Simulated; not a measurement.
**CsGeBr₃ (Pm-3m, No. 221, 5 atoms in the cell; start mp-570223; high-temperature phase)**

Method: G0W0@PBEsol (hard PAW, contour deformation, complete-basis limit).

Settings: largest k mesh 6×6×6 (not extrapolated in the mesh).

Cell (relaxed with PBEsol):

```xyz
5
Lattice="5.4911 0.0000 0.0000 0.0000 5.4911 0.0000 0.0000 0.0000 5.4911" Properties=species:S:1:pos:R:3 pbc="T T T"
Cs     0.0000     0.0000     0.0000
Ge     2.7456     2.7456     2.7456
Br     2.7456     2.7456     0.0000
Br     0.0000     2.7456     2.7456
Br     2.7456     0.0000     2.7456
```

```json
{
  "band_gap": "1.10 eV"
}
```

Note: filled d or f shells below the valence bands can shift G0W0 gaps through exchange with them, which wasn't tested here; held by symmetry at 0 K, a high-temperature phase can be a saddle point; the gap holds a correction of +0.35 eV to the complete basis.

Spin–orbit coupling is not included.

Computed values are for the static lattice.

A start named mp-… is a Materials Project structure, which need not be a measured phase.
